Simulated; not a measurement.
A structure of TiSe2 on TiSe2 (TiSe2 octahedral (1T); facing atoms over hollows or bridges) off equilibrium:

```xyz
6
Lattice="3.4830 0.0000 0.0000 -1.7415 3.0163 0.0000 0.0000 0.0000 27.3000" Properties=species:S:1:pos:R:3 pbc="T T T"
Se     1.7415     1.0054     9.0000
Ti     0.0000     0.0000    10.5500
Se     0.0000     2.0109    12.1000
Se     1.7415     1.0054    15.2000
Ti     0.0000     0.0000    16.7500
Se     0.0000     2.0109    18.3000
```

Level of theory: PBE+D3(BJ) (plane waves to 420 eV, PAW). Scalar-relativistic, without spin–orbit coupling; the runs are not spin-polarised. Its k-point mesh 15×15×1, Fermi–Dirac width 0.05 eV. A dipole correction is on.

Task: What forces act on the atoms (eV/Å, in the order given)?

Result: 
```tsv
atom	Fx	Fy	Fz
Se1	0.000	0.000	-0.174
Ti2	0.000	0.000	0.118
Se3	0.000	0.000	0.178
Se4	0.000	0.000	-0.178
Ti5	0.000	0.000	-0.118
Se6	0.000	0.000	0.174
```
